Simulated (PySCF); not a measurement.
PySCF 2.14.0, PBE0/def2-svp, df: Sc(NH2)2(Cp) ([NH2][Sc+][NH2].c1cc[cH-]c1), 17 atoms. The geometry is a generated start, not checked to be a minimum at this level.

```
Item                          Result
-------------------  ---------------
task                          energy
method                          pbe0
basis                       def2-svp
two-electron scheme  density fitting
mol.max_memory               3000 MB
mf.max_cycle                     100
mf.init_guess        minao (default)
mf.conv_tol          1e-09 (default)
mf.grids.level           3 (default)
basis functions                  174
grid points                   207312
```

```xyz
17

Sc     0.5492     0.3793     0.5337
N      2.2199     1.3052    -0.0340
H      2.7079     1.2005    -0.9266
H      2.9247     1.6995     0.5881
N      0.3379     0.3057     2.5089
H     -0.4645    -0.0263     3.0434
H      0.9866     0.6537     3.2164
C     -1.6619    -0.6874     0.0509
C     -0.6691    -1.6025    -0.3611
C      0.0398    -1.0225    -1.4407
C     -0.5168     0.2526    -1.6931
C     -1.5599     0.4668    -0.7603
H     -2.4570    -0.8949     0.7561
H     -0.5945    -2.6339    -0.0411
H      0.7430    -1.5393    -2.0827
H     -0.2969     0.8769    -2.5504
H     -2.2884     1.2667    -0.8077
```

Charge 0 and multiplicity 1 are set for this test and not shown to be the ground state.

With the defaults (mf.DIIS = CDIIS, mf.diis = true, mf.diis_space = 8, mf.diis_damp = 0, mf.level_shift = 0) it converges in 14 Fock builds. One run each on 2 threads, 1 BLAS thread, with these changes:
- mf.diis_space = 20
- mf.DIIS = ADIIS
- mf.level_shift = 0.3 Hartree
- mf.diis = false
- mf.level_shift = 1 Hartree
- mf.DIIS = EDIIS
- mf.diis_space = 3
- mf.diis_space = 12
- mf.diis_damp = 0.3

Q: Name the settings that don't reach the solution of the defaults.

A: No convergence: mf.DIIS = EDIIS; mf.diis = false (the run ends without SCF convergence in 100 cycles). The rest reach the solution of the defaults.

```csv
setting,Fock builds,end
the defaults,14,same solution
mf.diis_damp = 0.3,14,same solution
mf.diis_space = 20,14,same solution
mf.diis_space = 12,14,same solution
mf.level_shift = 0.3 Hartree,18,same solution
mf.DIIS = ADIIS,19,same solution
mf.diis_space = 3,21,same solution
mf.level_shift = 1 Hartree,43,same solution
mf.DIIS = EDIIS,101,no convergence
mf.diis = false,101,no convergence
```
